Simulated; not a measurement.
Start of a relaxation of a one-dimensional CaS body, 8 atoms a period:

```xyz
8
Lattice="14.0000 0.0000 0.0000 0.0000 14.0000 0.0000 0.0000 0.0000 5.4528" Properties=species:S:1:pos:R:3 pbc="T T T"
Ca     5.6368     5.6368     0.0000
S      5.6368     5.6368     2.7264
S      5.6368     8.3632     0.0000
Ca     5.6368     8.3632     2.7264
S      8.3632     5.6368     0.0000
Ca     8.3632     5.6368     2.7264
Ca     8.3632     8.3632     0.0000
S      8.3632     8.3632     2.7264
```

Method: PBE (plane waves to 420 eV, PAW). Mesh 1×1×56. No spin polarisation. Isolated but for its images some 11 Å away. A hypothetical model. Fermi–Dirac width 0.02 eV. Atoms and the period are free.

Q: What does it relax into, and how much energy is released?

A: The free energy falls by 0.235 eV a period.

```xyz
8
Lattice="14.0000 0.0000 0.0000 0.0000 14.0000 0.0000 0.0000 0.0000 5.4169" Properties=species:S:1:pos:R:3 pbc="T T T"
Ca     5.7002     5.7002     0.0000
S      5.5434     5.5434     2.7085
S      5.5434     8.4566     0.0000
Ca     5.7002     8.2998     2.7085
S      8.4566     5.5434     0.0000
Ca     8.2998     5.7002     2.7085
Ca     8.2998     8.2998     0.0000
S      8.4566     8.4566     2.7085
```
